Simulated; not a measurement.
# One structure in several materials: (110) film, 2 layers, bare

Level of theory: PBE (plane waves to 420 eV, PAW).

Model cells with vacuum, each cut from its own PBE crystal and relaxed in the symmetry of the start; in-plane lattice held, smallest surface cell. Spin was allowed only where a name says so.

Spin-orbit coupling is left out.

```tsv
material	gap (eV)
InP (zinc blende)	1.83
ZnSe (zinc blende)	2.40
AlN (zinc blende, the less common polytype)	2.89
BN (zinc blende)	4.48
BP (zinc blende)	…
GaP (zinc blende)	…
GaN (zinc blende, the less common polytype)	2.19
InSb (zinc blende)	1.04
CdS (zinc blende, the less common polytype)	2.08
```

Task: Fill in the missing entries.

Result: 
- BP (zinc blende), gap (eV): 1.38
- GaP (zinc blende), gap (eV): 1.91
